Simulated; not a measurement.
Results of PBEsol-D3(BJ) (plane waves, PAW) for BaS3 (P-42₁m, No. 113).

Run with plane-wave cutoff 520 eV, 6×6×8 k mesh (along the axes of the cell as run), Fermi–Dirac smearing 0.01 eV, scalar-relativistic PAW data made under PBE.

Cell (relaxed at this level):

```
BaS3
1.0
    6.69286     0.00000     0.00000
    0.00000     6.69286     0.00000
    0.00000     0.00000     4.01522
Ba S
2 6
Direct
  0.00000   0.00000   0.00000
  0.50000   0.50000   0.00000
  0.00000   0.50000   0.20093
  0.50000   0.00000   0.79907
  0.18325   0.31675   0.48568
  0.68325   0.18325   0.51432
  0.31675   0.81675   0.51432
  0.81675   0.68325   0.48568
```

Question: Estimate the bulk modulus, band gap and pressure derivative B′ of the bulk modulus that the calculation returns.

Answer: 
- bulk modulus = 46.7 GPa
- band gap = 1.32 eV
- pressure derivative B′ of the bulk modulus = 4.7

Note: the volume lies 9 % below that of the published cell; the bulk modulus comes from volumes at which shape and atoms were relaxed.

Spin–orbit coupling is not included.

It cost very roughly 9 core-minutes of CPU time.
